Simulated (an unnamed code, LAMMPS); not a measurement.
## Crystalline C, 1000 atoms, one frame of classical dynamics at 1200 K, cell scaled from the potential's lattice parameter to the PBE one and held

Cell 17.86 × 17.86 × 17.86 Å, C1000, 1000 atoms. Prepared with LAMMPS with Erhart-Albe potential (SiC_Erhart-Albe.tersoff): 30 ps at 1200 K at fixed volume, last frame. 

Method: PBE, support functions at accuracy medium on the grid of 420 eV (PAW; the unnamed code).

Basis: localised support functions (accuracy medium) on a full density matrix. k-points: zone centre alone; occupations: Fermi-Dirac, 0.10 eV; spin polarisation not allowed. Spin-orbit coupling is left out.

```yaml
coordination (neighbours within 1.793 Å): 100.0 % 4-fold
C-C bonds, mean ± spread: 1.549 ± 0.052 Å
bond angles, mean ± spread: 109.4° ± 3.4°
pressure (static part): 3.56 GPa
cost_of_the_final_run: around 5 core-hours (rough), 19 SCF iterations, 17 GiB
```
